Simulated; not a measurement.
System: chalcopyrite LiInTe₂. Method: r²SCAN (PAW).

Run with plane-wave cutoff 560 eV, 8×8×8 k mesh, Fermi–Dirac smearing 0.01 eV, scalar-relativistic PAW data made under PBE.

Energies at three volumes about the minimum:

```csv
V (Å³/atom),E − E_lowest (meV/atom)
32.716,1.12
33.384,0.00
34.051,1.05
```

Question: Fit a parabola by hand: where is the minimum, and what is the bulk modulus?

Answer: Slopes: (0.00 − 1.12)/(33.384 − 32.716) = -1.677 and (1.05 − 0.00)/(34.051 − 33.384) = 1.574 meV/Å³. Curvature E″ = 2 × (1.574 − (-1.677))/(34.051 − 32.716) = 4.870 meV/Å⁶. From the middle of the first interval, the slope vanishes at V0 = 33.0500 − (-1.677)/4.870 = 33.394 Å³/atom. B = V0 E″ = 33.394 × 4.870 meV/Å³ × 0.1602 GPa per meV/Å³ = 26.1 GPa. The full Birch–Murnaghan fit to all volumes gives V0 = 33.383 Å³/atom and B0 = 25.9 GPa.

Shape and atoms are relaxed at each volume.

Measured, for comparison: equilibrium volume per atom 31.88 Å³/atom (temperature not stated, not corrected to a static lattice, from a published cell, temperature and pressure not stated; as tabulated in Ma and Brik (2014), arXiv:1410.7489). Computed less measured: equilibrium volume per atom +4.7 %.

The program is a first-principles code.
